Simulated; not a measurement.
The starting structures come from a database of crystals and need not be the phases stable at ambient conditions.

Evanescent states of Rb2TeBr6 (I4/m, not sure to be the ambient phase, 9 atoms a cell, 35.6 Å³ an atom) along the normal of (110)

These are r2SCAN (plane waves, PAW) values and carry that method's errors.

The gap is the functional's own, uncorrected, and κ follows it; spin-orbit coupling is left out.

Energies count from the valence-band top; κ is the least over a 4×4 mesh across the current.

```json
[
 {"E (eV)": "0.06", "κ (1/Å)": "0.101", "where": "Γ"},
 {"E (eV)": "0.18", "κ (1/Å)": "0.166", "where": "Γ"},
 {"E (eV)": "0.30", "κ (1/Å)": "0.208", "where": "Γ"},
 {"E (eV)": "0.42", "κ (1/Å)": "0.240", "where": "Γ"},
 {"E (eV)": "0.54", "κ (1/Å)": "___", "where": "Γ"},
 {"E (eV)": "0.66", "κ (1/Å)": "___", "where": "Γ"},
 {"E (eV)": "0.78", "κ (1/Å)": "___", "where": "off Γ"},
 {"E (eV)": "0.90", "κ (1/Å)": "___", "where": "off Γ"},
 {"E (eV)": "1.02", "κ (1/Å)": "___", "where": "off Γ"},
 {"E (eV)": "1.14", "κ (1/Å)": "___", "where": "off Γ"},
 {"E (eV)": "1.26", "κ (1/Å)": "___", "where": "off Γ"},
 {"E (eV)": "1.38", "κ (1/Å)": "___", "where": "off Γ"},
 {"E (eV)": "1.50", "κ (1/Å)": "___", "where": "off Γ"},
 {"E (eV)": "1.62", "κ (1/Å)": "___", "where": "off Γ"},
 {"E (eV)": "1.74", "κ (1/Å)": "0.209", "where": "off Γ"},
 {"E (eV)": "1.86", "κ (1/Å)": "0.185", "where": "off Γ"},
 {"E (eV)": "1.98", "κ (1/Å)": "0.153", "where": "off Γ"},
 {"E (eV)": "2.10", "κ (1/Å)": "0.106", "where": "off Γ"}
]
```

Question: Fill in the missing entries.

Answer: 
- 0.54, κ (1/Å): 0.266
- 0.66, κ (1/Å): 0.289
- 0.78, κ (1/Å): 0.297
- 0.90, κ (1/Å): 0.293
- 1.02, κ (1/Å): 0.287
- 1.14, κ (1/Å): 0.280
- 1.26, κ (1/Å): 0.271
- 1.38, κ (1/Å): 0.259
- 1.50, κ (1/Å): 0.246
- 1.62, κ (1/Å): 0.229
